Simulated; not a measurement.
Short convergence ladders for a single layer of WS2 with vacuum along c (P-6m2, 3 atoms in the cell)

```yaml
crystal:
  lattice:
    - [3.16760, 0.00000, 0.00000]
    - [-1.58380, 2.74322, 0.00000]
    - [0.00000, 0.00000, 16.86583]
  atoms:
    - { symbol: W, position: [0.00000, 0.00000, 0.00000] }
    - { symbol: S, position: [0.33333, 0.66667, 0.90800] }
    - { symbol: S, position: [0.33333, 0.66667, 0.09200] }
```

Base method: LDA (PW92), default PAW files made with PBE (plane waves).

Base settings: basis.ecutwfc = 420 eV; kpoints.mp_grid.grid = 9 9 2; hamiltonian.xc = lda; hamiltonian.pseudopotentials = {kind: paw} (the program's default PAW files); scf.occupations.method = fixed.

The count of work is k-points × plane waves × bands × iterations; it is no time.

**Zone-centre phonons against the cutoff**

In this ladder: phonons.method = dfpt; phonons.dielectric = true; phonons.rigid_motions = translations.

The mesh stays at the base's, so the ladder's end is converged at best in this setting alone.

Frequencies are those of the unrelaxed cell, without the LO-TO term of polar crystals.

Only quantities that move along the ladder and can be compared are tabulated.

ε∞ and Born charges come from denser meshes that the program picks itself. The mean ε∞ is that of the whole cell, vacuum included, so it depends on the cell's height and is no property of the layer alone.

```csv
basis.ecutwfc,highest zone-centre frequency (cm⁻¹),lowest optical frequency (cm⁻¹),largest Born charge (mean of the diagonal) (e),mean ε∞
210 eV,419.8,284.1,0.419,4.232
250 eV,430.6,291.6,0.448,4.246
295 eV,433.9,294.1,0.466,4.253
420 eV,433.0,293.6,0.468,4.255
630 eV,433.0,293.6,0.468,4.255
```

Coarsest basis.ecutwfc that holds the highest zone-centre frequency within 10 cm⁻¹ of the last step, with all finer ones: 250 eV; the step before is off by 13 cm⁻¹.

Coarsest basis.ecutwfc that holds the mean ε∞ within 0.02 of the last step, with all finer ones: 250 eV; the step before is off by 0.023.

Coarsest basis.ecutwfc that holds the largest Born charge (mean of the diagonal) within 0.01 e of the last step, with all finer ones: 295 eV; the step before is off by 0.020 e.

**The force threshold of a relaxation**

On WS₂ (P3m1, 3 atoms in the cell): one atom moved by 0.15 angstrom.

In this ladder: relax = atoms.

The mesh stays at the base's, so the ladder's end is converged at best in this setting alone.

Only quantities that move along the ladder and can be compared are tabulated.

| relax.f_tol | largest force left (eV/Å) | relaxation steps |
|---|---|---|
| 0.2 eV/Å | 0.0233 | 4 |
| 0.05 eV/Å | 0.0247 | 5 |
| 0.02 eV/Å | 0.0005 | 5 |
| 0.005 eV/Å | 0.0006 | 5 |
| 0.001 eV/Å | 0.0006 | 6 |

Coarsest relax.f_tol that holds the largest force left within 0.02 eV/Å of the last step, with all finer ones: 0.02 eV/Å; the step before is off by 0.024 eV/Å.

**The size of the supercell around a displaced atom**

On WS₂ (P-6m2, 3 atoms in the cell), and larger cells.

In this ladder: scf.occupations.method = fermi_dirac; scf.occupations.width = 0.05 eV.

Steps: 1 x 1 x 1 supercell, one S atom moved by 0.02 angstrom along z; 2 x 2 x 1 supercell, one S atom moved by 0.02 angstrom along z; 2 x 2 x 2 supercell, one S atom moved by 0.02 angstrom along z. The mesh is thinned in proportion. The last step doubles the cell only across the vacuum and leaves its width in the plane as it was.

Only quantities that move along the ladder and can be compared are tabulated.

| atoms | largest change of a force by the displacement (eV/Å) | count of work / last |
|---|---|---|
| 3 | 0.3753 | 0.058 |
| 12 | 0.3300 | 0.45 |
| 24 | 0.3295 | 1.0 |

The close match of the last two rows shows that the layers hardly act on each other across the vacuum. It doesn't show that a 2 x 2 cell is wide enough in the plane, which would take a wider one to test.

On the base run: the starting cell comes from a database of computed structures (which also holds hypothetical and non-ambient phases and stackings), without a prior relaxation at this level. Its lattice was rescaled by up to half a per cent.

Left out of this page: 1 run of the series stopped by limits of time or memory; 1 run of the series outside the window shown, repeating another row's setting, or not comparable.

Keys are those of the program.
